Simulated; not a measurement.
**Worked sum: energy of one form of LaBi over another**

Subject: the energy of one form of LaBi over another. The value is E(A) − E(B), in meV per atom.

A: LaBi (P6₃/mmc), 4 atoms in the cell; this is a structure built by hand that this text hasn't matched to a measured one.
```
CELL_PARAMETERS angstrom
      5.65634     0.00000     0.00000
     -2.82817     4.89853     0.00000
      0.00000     0.00000     6.58864
ATOMIC_POSITIONS crystal
  La 0.33333 0.66667 0.93750
  La 0.66667 0.33333 0.43750
  Bi 0.33333 0.66667 0.43750
  Bi 0.66667 0.33333 0.93750
```

B: LaBi (rock salt, Fm-3m), 2 atoms in the cell; this is a cell from a database of computed structures that this text hasn't matched to a measured one.
```yaml
crystal:
  lattice:
    - [0.00000, 3.32942, 3.32942]
    - [3.32942, 0.00000, 3.32942]
    - [3.32942, 3.32942, 0.00000]
  atoms:
    - { symbol: La, position: [0.50000, 0.50000, 0.50000] }
    - { symbol: Bi, position: [0.00000, 0.00000, 0.00000] }
```

The program with PAW potentials; structures come from PBE relaxations, nuclei static, no net charge. The program runs with its default PAW set. Other levels take these structures. The lattices are those relaxed with PBE, so at other levels the solids can be strained, which adds to the spread. A dispersion term (D3(BJ), or D4 for r2SCAN) was computed beside these levels and is taken off wherever the name lacks it. The runs are scalar-relativistic, without spin-orbit coupling. No phonons were computed, so the higher form may be unstable once its symmetry is let go.

Total energies of the cells in eV, at zero smearing width. They compare only within one column; the weights balance every element.

```tsv
cell	atoms	weight	r2SCAN	PBE+D3(BJ)
A: LaBi (P6₃/mmc)	4	+1	-37355.68454	-37297.88846
B: LaBi (rock salt)	2	−2	-18678.35678	-18649.62045
```

r2SCAN: (-37355.68454) − 2 × (-18678.35678) = 1.029 eV; dividing by 4 atoms gives 257 meV/atom.

PBE+D3(BJ): (-37297.88846) − 2 × (-18649.62045) = 1.352 eV; dividing by 4 atoms gives 338 meV/atom.

What follows from the r2SCAN value: Against the thermal energy at 300 K, k_BT = 25.9 meV, the difference of 257.3 meV per atom is 9.9 k_BT. To turn the order at 1000 K, where k_BT = 86.2 meV, the higher one would need 3.0 k_B per atom more entropy.
